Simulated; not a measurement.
# Response to strain in Al3V

The parent structure is Al$_{3}$V (space group I4/mmm, No. 139; a cell from a computed database, its experimental status unchecked; relaxed with 0.1 eV smearing).

```
Al3V
1.0
   -1.86947     1.86947     4.12342
    1.86947    -1.86947     4.12342
    1.86947     1.86947    -4.12342
Al V
3 1
Direct
  0.50000   0.50000   0.00000
  0.75000   0.25000   0.50000
  0.25000   0.75000   0.50000
  0.00000   0.00000   0.00000
```

Cartesian axes are those of the cell as printed.

Strains are applied to the cell and any free atomic positions relax; under biaxial strain the out-of-plane vector relaxes too.

Calculations: PBEsol, spin-orbit coupling left out.

Notes on the quantities. pressure: mean of the normal stresses, compression positive; energy relative to the base: free energy F.

| case | pressure | energy relative to the base | space group | volume per atom |
|---|---|---|---|---|
| base | 0.0 GPa | 0 meV/atom | I4/mmm (No. 139) | 14.41 Å³ |
| biaxial strain +0.74 %, plane normal [001], relaxed out of plane | -1.5 GPa | +1.5 meV/atom | I4/mmm (No. 139) | 14.59 Å³ |
| isotropic strain −0.98 % | 4.0 GPa | +5.1 meV/atom | I4/mmm (No. 139) | 13.99 Å³ |
| isotropic strain −0.59 % | 2.3 GPa | +1.8 meV/atom | I4/mmm (No. 139) | 14.16 Å³ |
| isotropic strain +3.37 % | -10.3 GPa | +53 meV/atom | I4/mmm (No. 139) | 15.92 Å³ |
| uniaxial strain ε_xx = +3.10 % | -3.6 GPa | +9.7 meV/atom | Immm (No. 71) | 14.86 Å³ |
| uniaxial strain ε_yy = −1.25 % | 1.7 GPa | +1.7 meV/atom | Immm (No. 71) | 14.23 Å³ |

Stability against distortions was not tested. Starting moments died away, wholly or in part, for the base; another magnetic solution may exist. All final runs are without spin polarisation.
